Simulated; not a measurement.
Rock-salt LaSe was calculated with r²SCAN (plane waves, PAW).

Run with plane-wave cutoff 500 eV, 12×12×12 k mesh, Fermi–Dirac smearing 0.05 eV, scalar-relativistic PAW data made under PBE.

Computed at the level's own relaxed cell.

### Question
Predict the volume per atom and lattice parameter a.

### Answer

- volume per atom = 28.47 Å³/atom
- lattice parameter a = 6.107 Å

The run finds no gap.

Spin–orbit coupling is not included.

Computed values are for the static lattice.
